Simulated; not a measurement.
# Ta, point defects

Consider an 8-atom supercell of Ta in the bcc (W type) structure (space group Im-3m, No. 229) at its relaxed geometry.

```xyz
8
Lattice="-3.3197 3.3197 3.3197 3.3197 -3.3197 3.3197 3.3197 3.3197 -3.3197" Properties=species:S:1:pos:R:3 pbc="T T T"
Ta     0.0000     0.0000     0.0000
Ta     1.6599     1.6599    -1.6599
Ta     1.6599    -1.6599     1.6599
Ta     3.3197     0.0000     0.0000
Ta    -1.6599     1.6599     1.6599
Ta     0.0000     3.3197     0.0000
Ta     0.0000     0.0000     3.3197
Ta     1.6599     1.6599     1.6599
```

One neutral defect a cell, atoms relaxed at fixed cell.

Method: PBE, no spin-orbit coupling, earlier PAW set.

| case | pressure | largest displacement of a host atom from its site in the perfect cell |
|---|---|---|
| perfect supercell | -0.1 GPa | – |
| Mn on a Ta site, symmetric start | -9.2 GPa | 0.00 Å |
| Zr on a Ta site | [?] | 0.00 Å |
| Li interstitial (started 1.75 Å from the nearest host atom) | 17.1 GPa | about 0.2 Å |
| H interstitial (started 1.75 Å from the nearest host atom) | 3.8 GPa | [?] |
| Ta vacancy, symmetric start | -7.5 GPa | 0.00 Å |

What belongs in the blanks?


- Zr on a Ta site, pressure: 4.6 GPa
- H interstitial (started 1.75 Å from the nearest host atom), largest displacement of a host atom from its site in the perfect cell: under 0.1 Å

The magnetic state is the one reached from the starting moments; the real material's order can differ, and small cells can't hold many antiferromagnetic ones. In so small a cell the defect repeats every few ångströms: this is an ordered compound, not a dilute defect. With the defect on a Ta site, each host atom lies midway between defect images and symmetry holds it there, so the 0.00 Å displacements come from the cell and don't show that the neighbours of a dilute defect stay put. Defects with a symmetric start kept the site's symmetry and may sit on a saddle; the others started slightly shaken. Spin-polarised in the final run: Mn on a Ta site; the other runs are not. An odd electron count without spin: ZrTa7, LiTa8, Ta8H and the cell with the Ta vacancy (Ta7).
